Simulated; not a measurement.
The starting structures come from a database of crystals and need not be the phases stable at ambient conditions.

 Where the default PAW files enter, the runs use the earlier of the program's two default sets.

By PBEsol, the system below comes out a metal.

A figure of merit of an interconnect metal is its ballistic conductance per area.

Input:

```
Pd
1.0
    4.53602     0.00000     0.00000
   -2.26801     3.92831     0.00000
    2.26801     1.30944     0.92591
Pd
1
Direct
  0.00000   0.00000   0.00000
```

Space group of this cell: Im-3m, bcc (W type), a hypothetical phase, as palladium is fcc at ambient conditions. The cell is strained (all lengths scaled by 1.02); by PBEsol its mean pressure is -17.0 GPa.

The current flows along the normal of the first two printed cell vectors, the (111) plane of the conventional cell. The run is without spin polarisation (a magnetic state was not tried) and without spin-orbit coupling; the value is a mean over 0.1 eV about the Fermi level.

Problem. Estimate the ballistic conductance per area that PBEsol returns for this system.

Solution. 1.6 × 10¹⁵ S/m² for both spins.
